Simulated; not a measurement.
# A computed series for Si: response to strain

Consider Si in the diamond structure (space group Fd-3m, No. 227; a = 5.4443 Å). Axes: x, y, z lie along the cube axes.

The cell is strained along z with its x and y lengths held fixed (no Poisson contraction), and any free atomic positions relax.

Level of theory: r2SCAN (plane waves to 500 eV, PAW, without spin-orbit coupling).

| variant | band gap | smallest direct gap | gap character |
|---|---|---|---|
| base | 0.78 eV | 2.74 eV | – |
| uniaxial strain ε_zz = +0.50 % | 0.76 eV | ___ | indirect, Γ → Γ–X (87 % along) |
| uniaxial strain ε_zz = +1.00 % | 0.74 eV | ___ | indirect, Γ → Γ–X (87 % along) |
| uniaxial strain ε_zz = +1.50 % | 0.72 eV | 2.68 eV | indirect, Γ → Γ–X (87 % along) |
| uniaxial strain ε_zz = +2.00 % | 0.70 eV | 2.66 eV | indirect, Γ → Γ–X (80 % along) |
| uniaxial strain ε_zz = +2.50 % | 0.68 eV | 2.63 eV | indirect, Γ → Γ–X (80 % along) |
| uniaxial strain ε_zz = +3.00 % | 0.66 eV | ___ | indirect, Γ → Γ–X (80 % along) |

Problem. What belongs in the blanks?

Solution. 
- uniaxial strain ε_zz = +0.50 %, smallest direct gap: 2.72 eV
- uniaxial strain ε_zz = +1.00 %, smallest direct gap: 2.70 eV
- uniaxial strain ε_zz = +3.00 %, smallest direct gap: 2.61 eV

No phonon test of stability was made. k-point labels follow each cell's own Brillouin zone. Band edges are read at discrete k-points, so the step from 87 % to 80 % along Γ–X reflects the sampling, not a sudden move of the conduction-band minimum.

The program is a code for electronic structure.
